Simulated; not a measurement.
Start of a relaxation of (Ce,Sn)O2 alloy cell CeSn7O16 (polar orthorhombic (Pca2_1) start), prepared with a machine-learned potential:

```yaml
crystal:
  lattice:
    - [5.89464, -0.00004, -0.00234]
    - [0.00135, 9.73925, -0.12958]
    - [-0.00070, -0.06846, 5.36552]
  atoms:
    - { symbol: Sn, position: [0.59321, 0.37476, 0.29493] }
    - { symbol: Sn, position: [0.57234, 0.87507, 0.29440] }
    - { symbol: Sn, position: [0.91324, 0.37498, 0.79438] }
    - { symbol: Ce, position: [0.93089, 0.87490, 0.79490] }
    - { symbol: Sn, position: [0.41249, 0.13199, 0.78714] }
    - { symbol: Sn, position: [0.41390, 0.61810, 0.80209] }
    - { symbol: Sn, position: [0.09119, 0.13265, 0.28726] }
    - { symbol: Sn, position: [0.09268, 0.61733, 0.30177] }
    - { symbol: O, position: [0.86275, 0.48513, 0.12648] }
    - { symbol: O, position: [0.84720, 0.99677, 0.14500] }
    - { symbol: O, position: [0.64770, 0.49001, 0.62687] }
    - { symbol: O, position: [0.62637, 0.99039, 0.62019] }
    - { symbol: O, position: [0.14833, 0.02480, 0.60541] }
    - { symbol: O, position: [0.14366, 0.50733, 0.62644] }
    - { symbol: O, position: [0.34824, 0.01022, 0.10775] }
    - { symbol: O, position: [0.36588, 0.50557, 0.12836] }
    - { symbol: O, position: [0.36377, 0.24478, 0.46107] }
    - { symbol: O, position: [0.34989, 0.73957, 0.48157] }
    - { symbol: O, position: [0.14287, 0.24276, 0.96315] }
    - { symbol: O, position: [0.15007, 0.72543, 0.98400] }
    - { symbol: O, position: [0.64544, 0.26101, 0.96105] }
    - { symbol: O, position: [0.62826, 0.75891, 0.97003] }
    - { symbol: O, position: [0.85971, 0.26299, 0.46492] }
    - { symbol: O, position: [0.84991, 0.75454, 0.44285] }
```

Computed with PBE (plane waves to 420 eV, PAW). No spin–orbit coupling; the runs are not spin-polarised; cerium has no Hubbard term. Its k-point mesh 4×2×4, Fermi–Dirac width 0.01 eV.

Held fixed: nothing of the cell; free forces relaxed under 0.03 eV/Å.

What does it relax into, and how much energy is released?

The energy falls by 0.047 eV, and the end has space group P2.

```yaml
crystal:
  lattice:
    - [5.84348, -0.00046, -0.00086]
    - [0.00063, 9.78151, -0.12220]
    - [0.00065, -0.06485, 5.35387]
  atoms:
    - { symbol: Sn, position: [0.58979, 0.37500, 0.29467] }
    - { symbol: Sn, position: [0.56901, 0.87501, 0.29467] }
    - { symbol: Sn, position: [0.91596, 0.37500, 0.79467] }
    - { symbol: Ce, position: [0.94177, 0.87500, 0.79467] }
    - { symbol: Sn, position: [0.41820, 0.13070, 0.78252] }
    - { symbol: Sn, position: [0.41821, 0.61930, 0.80683] }
    - { symbol: Sn, position: [0.08673, 0.13235, 0.28292] }
    - { symbol: Sn, position: [0.08674, 0.61764, 0.30641] }
    - { symbol: O, position: [0.86055, 0.48575, 0.12611] }
    - { symbol: O, position: [0.84625, 0.99568, 0.13936] }
    - { symbol: O, position: [0.64616, 0.48958, 0.62817] }
    - { symbol: O, position: [0.63209, 0.99046, 0.61641] }
    - { symbol: O, position: [0.15086, 0.02542, 0.59925] }
    - { symbol: O, position: [0.14402, 0.50805, 0.63012] }
    - { symbol: O, position: [0.34244, 0.00696, 0.09847] }
    - { symbol: O, position: [0.36438, 0.50615, 0.13291] }
    - { symbol: O, position: [0.36438, 0.24384, 0.45642] }
    - { symbol: O, position: [0.34247, 0.74303, 0.49086] }
    - { symbol: O, position: [0.14401, 0.24196, 0.95921] }
    - { symbol: O, position: [0.15088, 0.72457, 0.99008] }
    - { symbol: O, position: [0.64615, 0.26043, 0.96116] }
    - { symbol: O, position: [0.63210, 0.75955, 0.97295] }
    - { symbol: O, position: [0.86054, 0.26424, 0.46322] }
    - { symbol: O, position: [0.84629, 0.75433, 0.44996] }
```
